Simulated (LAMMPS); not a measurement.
Liquid films of Si at 1690 K.

Potentials compared:
- MEAM AlSiMgCuFe.meam: classical MD, pair style meam, file AlSiMgCuFe.meam (LAMMPS); Jelinek, Groh, Horstemeyer, Houze, Kim, Wagner, Moitra and Baskes, Phys Rev B, 85, 245102 (2012)
- MEAM Si_1.meam.spline: classical MD, pair style meam/spline, file Si_1.meam.spline (LAMMPS); Lenosky, Sadigh, Alonso, Bulatov, de la Rubia, Kim, Voter and Kress, Modell Simul Mater Sci Eng, 8, 825 (2000)
- MEAM Si_2.meam.spline: classical MD, pair style meam/spline, file Si_2.meam.spline (LAMMPS); Du, Lenosky, Hennig, Goedecker, Wilkins, Phys Stat Sol, 248, 2050 (2011)
- MEAM library.meam-Si: classical MD, pair style meam, file library.meam (library.meam-Si) (LAMMPS); Baskes, Phys Rev B, 46, 2727-2742 (1992)
- Si.edip: classical MD, pair style edip, file Si.edip (LAMMPS); Justo, Bazant, Kaxiras, Bulatov and Yip, Phys Rev B, 58, 2539 (1998)
- Si.sw: classical MD, pair style sw, file Si.sw (LAMMPS); Stillinger and Weber,  Phys Rev B, 31, 5262, (1985)
- Si.tersoff.mod: classical MD, pair style tersoff/mod, file Si.tersoff.mod (LAMMPS); Kumagai, Izumi, Hara and Sakai, Comp Mat Sci, 39, 457 (2007)
- Si.tersoff.modc: classical MD, pair style tersoff/mod/c, file Si.tersoff.modc (LAMMPS)
- SiC_1994.tersoff: classical MD, pair style tersoff, file SiC_1994.tersoff (LAMMPS); Tersoff, Phys Rev B, 49, 16349 (1994)
- SiC_Erhart-Albe.tersoff: classical MD, pair style tersoff, file SiC_Erhart-Albe.tersoff (LAMMPS); Erhart and Albe, Phys Rev B, 71, 035211 (2005)

```csv
potential,surface tension,excess energy,rough cost (ms per atom and simulated ps)
Si.edip,0.23 ± 0.03 N/m,0.26 J/m²,1 to 3
MEAM AlSiMgCuFe.meam,0.42 ± 0.02 N/m,0.64 J/m²,3 to 10
MEAM Si_1.meam.spline,0.81 ± 0.02 N/m,1.0 J/m²,10 to 30
MEAM Si_2.meam.spline,0.54 ± 0.02 N/m,0.87 J/m²,30 to 100
MEAM library.meam-Si,0.71 ± 0.03 N/m,0.90 J/m²,3 to 10
Si.sw,0.91 ± 0.02 N/m,0.92 J/m²,3 to 10
Si.tersoff.mod,0.50 ± 0.02 N/m,0.52 J/m²,3 to 10
Si.tersoff.modc,0.51 ± 0.04 N/m,0.75 J/m²,3 to 10
SiC_1994.tersoff,0.6 ± 0.1 N/m,-0.054 J/m²,3 to 10
SiC_Erhart-Albe.tersoff,0.63 ± 0.10 N/m,-0.38 J/m²,3 to 10
```

Costs are rough: whole-run CPU time with set-up and analysis, from shared machines, in bands a factor of about three wide.

Caution: the potential MEAM library.meam-Si is a first-neighbour MEAM set with a 4 Å cutoff, used here without a parameter file and away from the static properties it was fitted to.

Caution (row Si.tersoff.modc): this liquid lies under the melting point of about 1770 K that Si.tersoff.modc gives, so it is undercooled.

Caution (row SiC_Erhart-Albe.tersoff): this liquid lies under the melting point of about 2580 K that SiC_Erhart-Albe.tersoff gives, so it is undercooled.

Caution (rows SiC_1994.tersoff and SiC_Erhart-Albe.tersoff): SiC_1994.tersoff also melts silicon far above 1690 K, so its film is deeply undercooled too. Both films keep uneven, layered density profiles, as sluggish, nearly glassy films do. Their surface tensions and negative excess energies are not those of an equilibrium liquid.

Errors shown are sampling errors alone.
